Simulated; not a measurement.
## Input and output of a self-consistent single point for Ta (Im-3m, 1 atom in the cell) (unnamed code)

Method: PBEsol, PAW files made with PBE (plane waves; the unnamed code).

Input as run:

Unnamed-code input:
```yaml
crystal:
  lattice:
    - [-1.681078, 1.681078, 1.681078]
    - [1.681078, -1.681078, 1.681078]
    - [1.681078, 1.681078, -1.681078]
  atoms:
    - { symbol: Ta, position_ang: [0.000000, 0.000000, 0.000000] }
basis:
  ecutwfc: 420.0
kpoints:
  mp_grid: { grid: [18, 18, 18], shift: [0.5, 0.5, 0.5] }
hamiltonian:
  xc: pbesol
  pseudopotentials: { paw: { folder: ./paw }, kind: paw }
scf:
  occupations: { method: gaussian, width: 0.05 }
output:
  forces: true
  eigenvalues: true
  stress: true
```

The program printed (abridged):

```
WARN dft: RAYON_NUM_THREADS=1 ignored (pool sized by the plan → 1); use --threads N
Pseudopotentials: kind: paw
Pseudopotential: Ta, paw, valence charge 13
Crystal: 1 atoms, lattice volume = 19.003 Å³
Basis set: ecut = 420 eV, 369 PW (Γ), exchange–correlation on 40×40×40 points (8 copies of the dense FFT grid, shifted against one another)
Bands: 11, of which v1, the nominal top of the filled ones, is band 7 counted from 1 (6 counted from 0)
Symmetry: 48 space group operations
Space group: Im-3m (ITA 229), of the structure as read, at distance tolerance 2.7e-5 Å
k-points: 190 of 5832
PAW frozen core: Ta, regenerated for the run's functional, and the local potential with it
Initial density: superposition of atomic densities (chi_scale 0.1, normalization cell)
Initial wavefunctions: pseudopotential atomic-orbital guess
Eigensolver: davidson
Functional: x = pbesol(κ = 0.804, μ = 0.12345679012345678), c = pbesol(β = 0.046)
SCF iter   1: F=—  HF=-9807.499616 eV  |F-HF|=—  |Δ(HF+E_count)|=         —  Δρ=4.26e-2  dr2=3.79e-1  ethr=3.10e-3  ⟨swp⟩=5.4  Hψ=10872  notcnv=0
all-band conjugate gradients solve this SCF's bands
preconditioner: auto → none
SCF iter   2: F=—  HF=-9807.353549 eV  |F-HF|=—  |Δ(HF+E_count)|=   1.46e-1  Δρ=1.50e-2  dr2=2.28e-2  ethr=2.92e-3  ⟨swp⟩=2.6  Hψ=4814  notcnv=0  defer=74
SCF iter   3: F=—  HF=-9807.350049 eV  |F-HF|=—  |Δ(HF+E_count)|=   3.50e-3  Δρ=4.64e-3  dr2=1.39e-3  ethr=1.75e-4  ⟨swp⟩=2.1  Hψ=3152  notcnv=0  defer=74
SCF iter   4: F=—  HF=-9807.350137 eV  |F-HF|=—  |Δ(HF+E_count)|=   8.78e-5  Δρ=1.94e-4  dr2=1.76e-6  ethr=1.07e-5  ⟨swp⟩=1.0  Hψ=2016  notcnv=0  defer=74
SCF iter   5: F=—  HF=-9807.350141 eV  |F-HF|=—  |Δ(HF+E_count)|=   3.89e-6  Δρ=2.12e-5  dr2=1.98e-8  ethr=7.69e-10  ⟨swp⟩=7.6  Hψ=10527  notcnv=0
SCF iter   6: F=-9807.350141 eV  HF=-9807.350141 eV  |F-HF|=6.00e-11  |Δ(HF+E_count)|=   6.87e-9  Δρ=1.06e-6  dr2=1.07e-10  ethr=1.52e-10  ⟨swp⟩=2.1  Hψ=6173  notcnv=0
SCF 1 converged in 6 iterations: F = -9807.350141 eV  dr2 = 1.07e-10
SCF converged after 6 iterations
Free energy (F): -9807.350141 eV
Harris-Foulkes:  -9807.350141 eV  (|F-HF|=6.00e-11)
Internal energy: -9807.348419 eV  (E = F + TS)
E sigma→0 (E₀):  -9807.349280 eV
Entropy (-TS):   -0.001722 eV (-1.722 meV/atom)
Fermi energy:    17.209229 eV
--- Per-component energies (eV) ---
  E_band       = -121.946424
  E_kinetic    = 391.135854
  E_local      = -580.430111  (includes V_loc(G=0)·N_el)
  E_nonlocal   = -8.824177
  E_hartree    = 206.656642
  E_xc         = -317.910796
  E_vxc        = -232.310118  (∫ρ·V_xc dr)
  E_paw        = -8181.144789  (= ΣΔE_a)
  E_vpaw       = -104.831417  (= ΣTr[D̂ρ^β])
  E_aug_tail   = 0.000094  (compensation charges beyond the density's cutoff)
  E_ewald      = -1317.044849
  E_core_change = 0.213713  (= ΣΔE_core)
  E_smearing   = -0.001722  (= −TS)
  E_closure    = 0.000000  (closes the sum)
  Σ components = -9807.350141   (vs F -9807.350141, Δ=0.00e0)
--- Forces (eV/Å), atoms counted from 1 ---
  atom   1  Ta    -0.00000000     0.00000000     0.00000000
  max |Σ_I F_I| component: 1.48e-31 eV/Å
--- Stress (GPa, compression-positive) ---
      -13.240545      -0.000000      -0.000000
        0.000000     -13.240545       0.000000
       -0.000000      -0.000000     -13.240545
  P = ⅓ Tr σ = -13.2405 GPa (-132.405 kbar)
  The stress holds the Pulay correction. Without it, at fixed plane waves, as pw.x and ABINIT print it: P = -13.2683 GPa
--- Band table (eV; the first three rows and the last of 190) ---
  k-point 0: bands = ["-49.9655", "-16.0022", "-15.9549", "-15.9549", "9.7128", "17.8523", "17.8523", "18.1726", "20.9403", "20.9403", "31.7398"]
  k-point 1: bands = ["-49.9578", "-16.0949", "-15.9810", "-15.9555", "10.0865", "17.6124", "17.7290", "18.5753", "20.6583", "20.9803", "32.0162"]
  k-point 2: bands = ["-49.9458", "-16.2296", "-16.0258", "-15.9564", "10.6685", "17.2775", "17.5055", "19.1981", "20.4511", "21.0460", "32.3185"]
  k-point 189: bands = ["-49.8105", "-16.6476", "-16.6420", "-16.6420", "13.7618", "13.7750", "23.2006", "23.2006", "23.5850", "25.1225", "25.8891"]
```

The run converged in 6 iterations.

The starting cell comes from a database of computed structures (which also holds hypothetical and non-ambient phases and stackings), without a prior relaxation at this level. Its lattice was rescaled by a random factor within 2.5 % of one. Spin-orbit coupling is off. Spin polarisation is off. With a pressure of about -13 GPa the cell is away from its equilibrium volume at this level. The unnamed code's pressure includes its estimate of the finite-basis (Pulay) stress.
